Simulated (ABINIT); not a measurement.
## Worked example: self-consistent single point of Re₃Os (P6_3/mmc, 8 atoms in the cell) in ABINIT

Method: PBEsol, norm-conserving pseudopotentials (PseudoDojo nc-sr-04 PBEsol standard) (plane waves; ABINIT).

Input:

```
# Re3Os, PseudoDojo nc-sr-04 PBEsol standard
pp_dirpath "./"
pseudos "Re.upf, Os.upf"
acell 5.5310200988 5.5310200988 4.4133400000 Angstrom
rprim
         1.0000000000   -0.0000000041    0.0000000000
        -0.4999999964    0.8660254059    0.0000000000
         0.0000000000    0.0000000000    1.0000000000
natom 8
ntypat 2
znucl 75 76
typat 1 1 1 1 1 1 2 2
xcart
         7.8580032135    1.4977100565    6.2550029211
        -2.6319465877    7.5540854560    2.0850009737
         2.6319466503    7.5540854341    2.0850009737
         2.5941099755    1.4977100783    6.2550029211
         5.2260566134    6.0563753343    6.2550029211
         0.0000000124    2.9954201782    2.0850009737
         5.2260566008    3.0172651564    2.0850009737
         0.0000000250    6.0345303561    6.2550029211
ecut 37 Ha
ixc -116133
occopt 7
tsmear 0.136 eV
nband 76
kptopt 1
ngkpt 4 4 5
nshiftk 1
shiftk 0 0 0
nstep 60
tolvrs 1.0e-11
prtwf 0
prtden 0
enunit 1
```

Log, with long lists cut:

```
 Symmetries : space group P6_3/m m c (#194); Bravais hP (primitive hexag.)

 -outvars: echo values of preprocessed input variables --------
            acell      1.0452113222E+01  1.0452113222E+01  8.3400039313E+00 Bohr
             ecut      3.70000000E+01 Hartree
           enunit           1
              ixc     -116133
         kptrlatt        4    0    0      0    4    0      0    0    5
          kptrlen      4.17000197E+01
            natom           8
            nband          76
            ngfft          60      60      48
             nkpt          12
            nstep          60
             nsym          24
           ntypat           2
           occopt           7
            rprim      1.0000000000E+00 -4.1000000000E-09  0.0000000000E+00
                      -4.9999999640E-01  8.6602540590E-01  0.0000000000E+00
                       0.0000000000E+00  0.0000000000E+00  1.0000000000E+00
          spgroup         194
           tolvrs      1.00000000E-11
           tsmear      4.99790825E-03 Hartree
            typat      1  1  1  1  1  1  2  2
             xred      8.3453999705E-01  1.6545999851E-01  7.4999999781E-01
                       1.6545999853E-01  8.3453999703E-01  2.4999999781E-01
                       6.6907999631E-01  8.3453999703E-01  2.4999999781E-01
                       3.3091999927E-01  1.6545999851E-01  7.4999999781E-01
                       8.3453999705E-01  6.6907999629E-01  7.4999999781E-01
                       1.6545999853E-01  3.3091999925E-01  2.4999999781E-01
                       6.6666666445E-01  3.3333333110E-01  2.4999999781E-01
                       3.3333333112E-01  6.6666666443E-01  7.4999999781E-01
            znucl       75.00000   76.00000

== DATASET  1 ==================================================================

 Real(R)+Recip(G) space primitive vectors, cartesian coordinates (Bohr,Bohr^-1):
 R(1)= 10.4521132 -0.0000000  0.0000000  G(1)=  0.0956744  0.0552377  0.0000000
 R(2)= -5.2260566  9.0517956  0.0000000  G(2)=  0.0000000  0.1104753  0.0000000
 R(3)=  0.0000000  0.0000000  8.3400039  G(3)=  0.0000000  0.0000000  0.1199040
 Unit cell volume ucvol=  7.8905104E+02 bohr^3
 Angles (23,13,12)=  9.00000000E+01  9.00000000E+01  1.20000000E+02 degrees

 getcut: wavevector=  0.0000  0.0000  0.0000  ngfft=  60  60  48
         ecut(hartree)=     37.000   => boxcut(ratio)=   2.09643

12 -116133 3 -1 1362                          pspcod,pspxc,lmax,lloc,mmax
     nproj     2     2     2     2

12 -116133 3 -1 1328                          pspcod,pspxc,lmax,lloc,mmax
     nproj     2     2     2     2

   2.62468301E+04                                ecore*ucvol(ha*bohr**3)

_setup2: Arith. and geom. avg. npw (full set) are    8480.263    8480.254

--- !BeginCycle
solver: {iscf: 7, nstep: 60, nline: 4, wfoptalg: 0, }
tolerances: {tolvrs: 1.00E-11, }
...

     iter   Etot(hartree)      deltaE(h)  residm     vres2
 ETOT  1  -722.57734095542    -7.226E+02 1.688E-01 2.405E+02
 ETOT  2  -723.01651943184    -4.392E-01 4.243E-02 1.830E+02
 ETOT  3  -722.98819463593     2.832E-02 6.221E-03 4.022E+02
 ETOT  4  -723.04628051242    -5.809E-02 2.730E-02 3.758E-02
 ETOT  5  -723.04630459443    -2.408E-05 1.478E-02 1.257E-03
 ETOT  6  -723.04630494309    -3.487E-07 7.925E-03 5.745E-04
 ETOT  7  -723.04630504427    -1.012E-07 1.698E-03 1.243E-05
 ETOT  8  -723.04630504602    -1.748E-09 1.689E-03 2.551E-08
 ETOT  9  -723.04630504603    -1.046E-11 3.821E-04 7.026E-09
 ETOT 10  -723.04630504603     3.411E-12 7.946E-04 1.627E-11
 ETOT 11  -723.04630504603    -5.343E-12 1.669E-04 1.167E-12

 At SCF step   11       vres2   =  1.17E-12 < tolvrs=  1.00E-11 =>converged.

 Cartesian components of stress tensor (hartree/bohr^3)
  sigma(1 1)=  2.23480393E-04  sigma(3 2)=  0.00000000E+00
  sigma(2 2)=  2.23480386E-04  sigma(3 1)=  0.00000000E+00
  sigma(3 3)=  2.08948992E-04  sigma(2 1)= -2.41234904E-12

 ----iterations are completed or convergence reached----

 reduced coordinates (array xred) for    8 atoms
       0.834539997046      0.165459998507      0.749999997811
       0.165459998526      0.834539997027      0.249999997811
       0.669079996307      0.834539997027      0.249999997811
       0.330919999266      0.165459998507      0.749999997811
       0.834539997046      0.669079996287      0.749999997811
       0.165459998526      0.330919999246      0.249999997811
       0.666666664453      0.333333331100      0.249999997811
       0.333333331119      0.666666664433      0.749999997811
 cartesian forces (eV/Angstrom) at end:
    1     -0.01222091291539     0.00705574742841     0.00000000000000
    2      0.01222091291539    -0.00705574742841    -0.00000000000000
    3     -0.01222091297324    -0.00705574732681     0.00000000000000
    4      0.01222091297324     0.00705574732681     0.00000000000000
    5     -0.00000000005786    -0.01411149475522    -0.00000000000000
    6      0.00000000005786     0.01411149475522     0.00000000000000
    7     -0.00000000000000     0.00000000000000     0.00000000000000
    8      0.00000000000000    -0.00000000000000     0.00000000000000
 frms,max,avg= 7.0557474E-03 1.4111495E-02   0.000E+00  0.000E+00  0.000E+00 e/A
 length scales= 10.452113222218 10.452113222218  8.340003931310 bohr
              =  5.531020098800  5.531020098800  4.413340000000 angstroms
 Fermi (or HOMO) energy (eV) =  16.87492   Average Vxc (eV)= -14.91079
 Eigenvalues (   eV  ) for nkpt=  12  k points:
 kpt#   1, nband= 76, wtk=  0.01250, kpt=  0.0000  0.0000  0.0000 (reduced coord)
 -69.25954  -69.25879  -63.12054  -63.04359  -63.04359  -63.02981  -62.99863  -62.99863
 -28.66605  -28.64370  -28.64370  -28.63963  -28.61887  -28.61887  -25.44945  -25.34794
 -25.23085  -25.08114  -25.08114  -25.06939  -25.06939  -25.05270  -25.05270  -24.84781
   [... 7 lines left out ...]
 prteigrs : prtvol=0 or 1, do not print more k-points.

--- !EnergyTerms
comment             : Components of total free energy in Hartree
kinetic             :  1.98265171927675E+02
hartree             :  8.01204795210449E+01
xc                  : -1.44292893731283E+02
Ewald energy        : -5.81693672835873E+02
psp_core            :  3.32637923871870E+01
local_psp           : -3.42143715908664E+02
non_local_psp       :  3.34365312795998E+01
internal            : -7.23044307360314E+02
'-kT*entropy'       : -1.99768571830470E-03
total_energy        : -7.23046305046032E+02
total_energy_eV     : -1.96750905551622E+04
band_energy         : -5.47965612236508E+01
...

-Cartesian components of stress tensor (GPa)         [Pressure= -6.4325E+00 GPa]
- sigma(1 1)=  6.57501904E+00  sigma(3 2)=  0.00000000E+00
- sigma(2 2)=  6.57501885E+00  sigma(3 1)=  0.00000000E+00
- sigma(3 3)=  6.14749054E+00  sigma(2 1)= -7.09737472E-08

 Calculation completed.
```

The run converged in 11 iterations.

The starting cell comes from a database of computed structures (which also holds hypothetical and non-ambient phases and stackings), without a prior relaxation at this level. Spin polarisation is off. With a pressure of about -6 GPa the cell is away from its equilibrium volume at this level.

Cost on one core of a shared machine: roughly 6 min.
